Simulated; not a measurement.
Consider a 16-atom cell of (Ge,Sn) started in the diamond structure, site fractions Ge 0.500, Sn 0.500, short-range order +0.50 in the first shell of the mixed sites (0 is random, a negative value favours unlike neighbours), space group R-3m at the end, an ordered arrangement that its symmetry holds. Its start:

```yaml
crystal:
  lattice:
    - [-1.27500, 6.77908, 6.77908]
    - [5.50408, 0.00000, 5.50408]
    - [5.50409, 5.50409, 0.00000]
  atoms:
    - { symbol: Ge, position: [0.00172, 0.99943, 0.99943] }
    - { symbol: Ge, position: [0.00172, 0.99943, 0.49943] }
    - { symbol: Ge, position: [0.00172, 0.49943, 0.99943] }
    - { symbol: Ge, position: [0.00172, 0.49943, 0.49943] }
    - { symbol: Sn, position: [0.43867, 0.02044, 0.02044] }
    - { symbol: Sn, position: [0.43868, 0.02044, 0.52044] }
    - { symbol: Sn, position: [0.43868, 0.52044, 0.02044] }
    - { symbol: Sn, position: [0.43868, 0.52044, 0.52044] }
    - { symbol: Ge, position: [0.12328, 0.12557, 0.12557] }
    - { symbol: Ge, position: [0.12328, 0.12557, 0.62557] }
    - { symbol: Ge, position: [0.12328, 0.62557, 0.12557] }
    - { symbol: Ge, position: [0.12328, 0.62557, 0.62557] }
    - { symbol: Sn, position: [0.68632, 0.10456, 0.10456] }
    - { symbol: Sn, position: [0.68632, 0.10456, 0.60456] }
    - { symbol: Sn, position: [0.68632, 0.60456, 0.10456] }
    - { symbol: Sn, position: [0.68632, 0.60456, 0.60456] }
```

The mixing enthalpy is taken against the end members in the diamond type, relaxed in the same cell and mesh.

Levels used, each named beside its values: PBE (plane waves to 420 eV, PAW); HSE06 (plane waves to 420 eV, PAW). Geometries and values that name no level are of the first. Scalar-relativistic, without spin–orbit coupling. Its k-point mesh 4×4×4, Fermi–Dirac width 0.01 eV. HSE06 ran on meshes of its own (3×3×3); its edges and gaps are taken over the mesh and over extra points off it, mostly where PBE has its edges.

```
end member  weight  volume per atom (Å³)  PBE gap (eV)
----------  ------  --------------------  ------------
Ge           0.500                 23.89          0.00
Sn           0.500                 36.76          0.00
```

Problem. Predict the alloy's volume, bond lengths, mixing enthalpy and gap.

Solution. 
| Quantity | Result |
|---|---|
| volume per atom | 30.37 Å³ |
| Ge–Ge bonds | 2.629 Å on average, from 2.629 to 2.629 (12) |
| Sn–Sn bonds | 2.802 Å on average, from 2.802 to 2.802 (12) |
| Ge–Sn bonds | 2.692 Å on average, from 2.692 to 2.692 (8) |
| mixing enthalpy per site of the mixed sublattice | 101 meV |
| departure of the mean lattice parameter from Vegard's line | +0.6 % |
| PBE gap over the mesh and listed points off it | closed or nearly so |
| HSE06 gap (3×3×3 mesh) | closed |
